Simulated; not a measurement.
Start of a relaxation of (CdS)3/(CdSe)1 wurtzite (0001) superlattice on CdS:

```xyz
8
Lattice="4.1963 0.0000 0.0000 -2.0981 3.6341 0.0000 0.0000 0.0000 13.9202" Properties=species:S:1:pos:R:3 pbc="T T T"
Cd     0.0000     2.4227     0.0000
S      0.0000     2.4227     2.5677
Cd     2.0981     1.2114     3.4145
S      2.0981     1.2114     5.9822
Cd     0.0000     2.4227     6.8291
S      0.0000     2.4227     9.3968
Cd     2.0981     1.2114    10.2436
Se     2.0981     1.2114    13.0084
```

Level of theory: PBE (plane waves to 420 eV, PAW). Scalar-relativistic, without spin–orbit coupling. Its k-point mesh 9×9×2, Fermi–Dirac width 0.01 eV.

Held fixed: cell quantities a, b, angles; free forces relaxed under 0.02 eV/Å.

Task: What does it relax into, and how much energy is released?

Result: The energy falls by 0.038 eV, and the end has space group P3m1, which the start had and the run cannot lower.

```xyz
8
Lattice="4.1963 0.0000 0.0000 -2.0981 3.6341 0.0000 0.0000 0.0000 13.9558" Properties=species:S:1:pos:R:3 pbc="T T T"
Cd     0.0000     2.4227     0.0305
S      0.0000     2.4227     2.5933
Cd     2.0981     1.2114     3.4381
S      2.0981     1.2114     6.0091
Cd     0.0000     2.4227     6.8542
S      0.0000     2.4227     9.4261
Cd     2.0981     1.2114    10.2698
Se     2.0981     1.2114    12.9529
```
